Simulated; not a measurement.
Ce on the Si site (Ce_Si) in alpha quartz: one set of geometries, relaxed with PBE, evaluated (PAW, plane waves to 420 eV, 500 eV under r2SCAN) with PBE, r2SCAN.

Set-up: 243-site cell; Γ-point k-points; start: the Si site; charged states image-corrected; no Hubbard U; energies good to tenths of an eV; flagged in the runs: a host whose relaxation on this sampling wasn't shown to rest, a strain field that reaches the edge of the cell, zone-centre sampling.

```
quantity                                                PBE  r2SCAN
-----------------------------------------------------  ----  ------
host gap (eV)                                          5.68    6.32
ε(0/−1) above the VBM (eV)                             4.05    4.11
neutral formation energy against fcc Ce, silicon (eV)  0.26    0.26
largest moment on one atom at charge −1 (μB)           0.88    0.90
```

PBE narrows the gap by 0.64 eV against r2SCAN, the highest level run, and puts the level shown 0.060 eV lower above the valence-band maximum (from the rounded values).

The program is a code for electronic structure.
